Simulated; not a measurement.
Formation energies of neutral defects against the elements (graphite for carbon, diatomic gases, S8), in fcc Al (eV), each at one geometry relaxed with PBE and evaluated with PBE, r2SCAN. Cell and caveats: 108-site cell; 4×4×4 shifted k-points; no Hubbard U; not converged in cell size; the relaxation kept the symmetry of the starting site.

```tsv
defect	x: PBE (eV)	y: r2SCAN (eV)
Ti on the Al site	-1.12	-1.20
Sc on the Al site	-1.06	-1.17
Mg on the Al site	0.07	-0.02
Zn on the Al site	0.08	0.09
P on the Al site	0.37	0.64
Si on the Al site	0.43	0.67
Al vacancy	0.58	0.65
Cl on the Al site	0.89	1.13
Cu on the Al site	-0.19	?
```

**Question.** Fit a straight line to the 8 complete rows and predict the last.

**Answer.** Means: x = 0.030, y = 0.099; Sxx = 3.832, Sxy = 4.474. Slope 4.474 / 3.832 = 1.17, intercept 0.099 − 1.17 × 0.030 = 0.06 eV; the rows scatter by 0.11 eV about the line, and R² = 0.99. Prediction: 0.06 + 1.17 × -0.19 = -0.16 eV. The calculation gave -0.14 eV, 0.02 eV above the line, within its scatter.
